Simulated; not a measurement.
InSb, response to strain

The parent structure is InSb in the zinc blende structure (space group F-43m, No. 216; a = 6.556 Å). Axes: x, y, z lie along the cube axes.

Strains are applied to the cell and any free atomic positions relax.

Computed with DFT with r2SCAN, PAW potentials and a 500 eV plane-wave cutoff, without spin-orbit coupling.

Candidates:
(a) uniaxial strain ε_zz = −0.50 %
(b) uniaxial strain ε_zz = −3.00 %
(c) uniaxial strain ε_zz = −2.50 %
(d) uniaxial strain ε_zz = −1.50 %
(e) uniaxial strain ε_zz = −2.00 %

Notes on the quantities. energy relative to the base: free energy F.

Q: Order them by energy relative to the base, highest first.

A: (b) uniaxial strain ε_zz = −3.00 % (+6.5 meV/atom), (c) uniaxial strain ε_zz = −2.50 % (+4.5 meV/atom), (e) uniaxial strain ε_zz = −2.00 % (+2.8 meV/atom), (d) uniaxial strain ε_zz = −1.50 % (+1.6 meV/atom), (a) uniaxial strain ε_zz = −0.50 % (+0.2 meV/atom)

Stability against distortions was not tested. All final runs are without spin polarisation.
